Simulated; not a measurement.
# How the lattice parameter a of LaAlO3 (R-3c, No. 167) moves with the method

No measured value is used here.

Question: Put these levels in order of the lattice parameter a that they give for LaAlO3 (R-3c, No. 167), smallest first: HSE06, LDA, PBE-D3(BJ).

Answer: LDA (5.301 Å), HSE06 (5.357 Å), PBE-D3(BJ) (5.372 Å)

Cutoffs and k meshes differ between the levels. The program's density-functional and Hartree–Fock values are scalar-relativistic unless marked +SOC, with PAW data made under PBE.
